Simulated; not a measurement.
The reference is Mg$_{2}$Si (space group Fm-3m, No. 225; a = 6.338 Å).

Calculations: r2SCAN, without spin-orbit coupling.

One change was made to it. Results:

| quantity | base | after |
|---|---|---|
| band gap | 0.45 eV | 0.41 eV |
| gap character | indirect, Γ → X | indirect, Γ → X |
| volume per atom | 21.22 Å³ | 20.52 Å³ |

Question: Name the change that was made.
A. pressure 2.1 GPa
B. pressure −2 GPa
C. pressure 9 GPa
D. pressure 22.5 GPa
E. pressure 15 GPa

Answer: A, pressure 2.1 GPa. For comparison, the band gap in the other runs: pressure 9 GPa gives 0.29 eV; pressure 22.5 GPa gives 0.10 eV; pressure 15 GPa gives 0.20 eV; pressure −2 GPa gives 0.49 eV.

Load acts through the strain it causes; cell and atoms are relaxed under it. No phonon test of stability was made. Competing high-pressure phases were not computed. A zero or small gap of Mg2Si under pressure 9 GPa, Mg2Si under pressure 22.5 GPa and Mg2Si under pressure 15 GPa can be the functional's error rather than a property of the material.
